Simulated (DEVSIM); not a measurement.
Model (solved in DEVSIM): 1D drift-diffusion, Boltzmann statistics, complete ionisation; no tunnelling, impact ionisation, image-force lowering or self-heating.

Device: abrupt In0.49Ga0.51P p-n junction, at 400 K.

| layer (left to right) | material | thickness (μm) | Nd (cm⁻³) | Na (cm⁻³) | τn (s) | τp (s) |
|---|---|---|---|---|---|---|
| 1 | In0.49Ga0.51P | 0.710 | - | 2e16 | 4.4e-8 | 4.4e-8 |
| 2 | In0.49Ga0.51P | 1.30 | 2.8e17 | - | 4.4e-8 | 4.4e-8 |

Left contact: ohmic. Right contact: ohmic. Voltage is applied to the left contact. Recombination: SRH at mid-gap, Auger. Mobility is μmin + (μ − μmin)/(1 + (N/Nref)^α).

Constants are typed, rounded textbook-type inputs, not results; the design itself was drawn at random and stands for no fabricated device. Values at 300 K; Nc and Nv go as T^1.5, mobilities as T to minus their exponent, the gap by Varshni's rule with the affinity fixed.

```
parameter         In0.49Ga0.51P
----------------  -------------
gap (eV)                   1.89
affinity (eV)                 4
permittivity               11.8
Nc (cm⁻³)                  9e17
Nv (cm⁻³)                1.3e19
μn (cm²/Vs)                1500
μp (cm²/Vs)                  80
μn,min                      400
μp,min                       15
Nref,n                     2e16
Nref,p                   1.5e17
αn                          0.7
αp                          0.8
T exponent of μn           1.66
T exponent of μp              2
Cn (cm⁶/s)                3e-30
Cp (cm⁶/s)                3e-30
Varshni α (eV/K)         0.0005
Varshni β (K)               250
```

One input was changed, with this effect: dark forward voltage at 1 A/cm² 1.218 → 1.104 V; dark forward voltage at 100 A/cm² 1.383 → 1.289 V; potential step across the device at zero bias 1.555 → 1.484 V.

Q: Which change was it?
(A) minority lifetime in layer 2 4.4e-08 → 1.3e-09 s
(B) Auger recombination switched off
(C) constant mobility in place of the doping-dependent one
(D) thickness of layer 2 1.3 → 0.26 μm
(E) temperature 400 → 450 K

A: E, temperature 400 → 450 K
